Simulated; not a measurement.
Unnamed-code run on Ta (Im-3m, 1 atom in the cell): self-consistent single point.

Computed with PBE, PAW files (plane waves; the unnamed code).

```xyz
1
Lattice="-1.6167 1.6167 1.6167 1.6167 -1.6167 1.6167 1.6167 1.6167 -1.6167" Properties=species:S:1:pos:R:3 pbc="T T T"
Ta     0.0000     0.0000     0.0000
```

Reference input (self-consistent single point, DFT, PBE, plane waves, PAW files): kpoints.mp_grid.grid = 10 10 10; hamiltonian.xc = pbe; hamiltonian.pseudopotentials = {kind: paw} (an earlier, softer set of the program's PAW files); scf.occupations.method = methfessel_paxton; scf.occupations.width = 0.136 eV. This run's input differs from it in these lines:

```diff
@@ -17,4 +17,4 @@
   occupations:
-    method: methfessel_paxton
-    width: 0.136
+    method: fermi_dirac
+    width: 0.2
 output:
```

Output, abridged:

```
SCF iter   1: F=—  HF=-9933.327663 eV  |F-HF|=—  |Δ(HF+E_count)|=         —  Δρ=4.07e-2  dr2=2.75e-1  ethr=3.10e-3  ⟨swp⟩=5.0  Hψ=2636  notcnv=0
all-band conjugate gradients solve this SCF's bands
preconditioner: auto → none
SCF iter   2: F=—  HF=-9933.232783 eV  |F-HF|=—  |Δ(HF+E_count)|=   9.49e-2  Δρ=1.55e-2  dr2=2.11e-2  ethr=2.12e-3  ⟨swp⟩=2.6  Hψ=1199  notcnv=0  defer=1
SCF iter   3: F=—  HF=-9933.231813 eV  |F-HF|=—  |Δ(HF+E_count)|=   9.71e-4  Δρ=4.61e-3  dr2=1.15e-3  ethr=1.62e-4  ⟨swp⟩=2.5  Hψ=724  notcnv=0  defer=1
SCF iter   4: F=—  HF=-9933.232100 eV  |F-HF|=—  |Δ(HF+E_count)|=   2.87e-4  Δρ=1.43e-4  dr2=9.39e-7  ethr=8.81e-6  ⟨swp⟩=1.0  Hψ=516  notcnv=0  defer=1
SCF iter   5: F=—  HF=-9933.232100 eV  |F-HF|=—  |Δ(HF+E_count)|=   7.17e-7  Δρ=2.51e-5  dr2=2.77e-8  ethr=7.69e-10  ⟨swp⟩=6.7  Hψ=2596  notcnv=0
SCF iter   6: F=-9933.232100 eV  HF=-9933.232100 eV  |F-HF|=2.82e-10  |Δ(HF+E_count)|=   5.66e-9  Δρ=3.21e-6  dr2=4.82e-10  ethr=2.13e-10  ⟨swp⟩=2.1  Hψ=1566  notcnv=0
SCF 1 converged in 6 iterations: F = -9933.232100 eV  dr2 = 4.82e-10
Free energy (F): -9933.232100 eV
Internal energy: -9933.070551 eV  (E = F + TS)
E sigma→0 (E₀):  -9933.151326 eV
Entropy (-TS):   -0.161549 eV (-161.549 meV/atom)
Fermi energy:    19.922329 eV
--- Forces (eV/Å), atoms counted from 1 ---
  atom   1  Ta    -0.00000000     0.00000000    -0.00000000
--- Stress (GPa, compression-positive) ---
       19.294218      -0.000000       0.000000
       -0.000000      19.294218      -0.000000
        0.000000       0.000000      19.294218
  P = ⅓ Tr σ = 19.2942 GPa (192.942 kbar)
  The stress holds the Pulay correction. Without it, at fixed plane waves, as pw.x and ABINIT print it: P = 19.2495 GPa
```

The run converged in 6 iterations. Against the reference run the free energy falls by 88.6 meV/atom and the pressure goes from 20.27 to 19.29 GPa.

The starting cell comes from a database of computed structures (which also holds hypothetical and non-ambient phases and stackings), without a prior relaxation at this level. Its lattice was rescaled by a random factor within 2.5 % of one. Spin polarisation is off. With a pressure of about 19 GPa the cell is away from its equilibrium volume at this level. The unnamed code's pressure includes its estimate of the finite-basis (Pulay) stress.

Keys are those of the unnamed code.
